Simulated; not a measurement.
**fcc Cu (0 0 1) on cubic ZrO2 (0 0 1) (film strained to the substrate, faces as cut)**

A periodic stack without vacuum, fcc Cu (0 0 1) on cubic ZrO2 (0 0 1) (film strained to the substrate, faces as cut): substrate slab O12Zr5, film Cu12, surface cells [[1, 0], [1, 1]] and [[0, -1], [2, 1]], film strained by -0.3 and -0.3 %, faces O/O and Cu/Cu as cut (like faces can put a slab off its formula).

The start was prepared with a machine-learned potential, and the result is one local minimum, with the in-plane cell held and forces under 0.04 eV/Å; the film can end far from its bulk form.

Computed with PBE (plane waves to 420 eV, PAW). Scalar-relativistic, without spin–orbit coupling; the runs are not spin-polarised; PBE gaps are too small against experiment. Its k-point mesh 9×9×1, Fermi–Dirac width 0.05 eV.

```
Item                                                                                        Value
--------------------------------------------------------------------------------  ---------------
interface area                                                                            13.1 Å²
period                                                                                    25.70 Å
gaps between the outermost planes at the two interfaces                           0.54 and 1.28 Å
Cu–O contacts across the interfaces within 1.22 times the sum of covalent radii    9, mean 2.03 Å
Cu–Zr contacts across the interfaces within 1.22 times the sum of covalent radii   5, mean 3.30 Å
```

```
CELL_PARAMETERS angstrom
      3.61757    -0.00002     0.00211
      0.00004     3.61644    -0.10382
     -0.88920    -0.75098    25.73412
ATOMIC_POSITIONS crystal
  O  0.53645 0.95763 0.13936
  O  0.03072 0.44739 0.11748
  O  0.00222 0.40319 0.01702
  O  0.50628 0.91205 0.03687
  O  0.58660 0.06481 0.34690
  O  0.08039 0.54730 0.32140
  O  0.05662 0.49354 0.21917
  O  0.56219 0.00440 0.24276
  O  0.64652 0.99359 0.57503
  O  0.13445 0.57099 0.52520
  O  0.10703 0.60309 0.42377
  O  0.61578 0.11139 0.45272
  Zr 0.04588 0.97734 0.17849
  Zr 0.52148 0.42798 0.07639
  Zr 0.09542 0.08886 0.38480
  Zr 0.57058 0.51841 0.28137
  Zr 0.62612 0.62899 0.48874
  Cu 0.17065 0.51548 0.68186
  Cu 0.67095 0.01741 0.68374
  Cu 0.65536 0.49209 0.61612
  Cu 0.15169 0.97709 0.59591
  Cu 0.20379 0.57780 0.82459
  Cu 0.70359 0.07751 0.82456
  Cu 0.68683 0.54695 0.75291
  Cu 0.18754 0.04681 0.75409
  Cu 0.24618 0.66328 0.96736
  Cu 0.72905 0.11720 0.96645
  Cu 0.72109 0.60628 0.89567
  Cu 0.22021 0.11114 0.89590
```
